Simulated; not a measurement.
Take MgSe in the rock salt structure (space group Fm-3m, No. 225; a = 5.391 Å) as the base. Axes: x, y, z lie along the cube axes.

Computed with LDA, PAW, 420 eV (scalar-relativistic without spin-orbit coupling).

It is then changed as follows: uniaxial strain ε_zz = +2.00 %, all other strain components held at zero, atoms relaxed at fixed cell.

Task: Predict the stress tensor and what it implies for the stiffness.

Result: Stress of the strained cell less that of the base (GPa, compression positive):
```
  -0.69    0.00    0.00
   0.00   -0.69    0.00
   0.00    0.00   -2.41
```

Then −Δσ_ii/ε with ε = 0.0200 gives secant stiffness values (nonlinear terms included at this strain): C33 ≈ 121 GPa, C13 ≈ 34 GPa and C23 ≈ 34 GPa.

Whether these cells are dynamically stable was not tested.
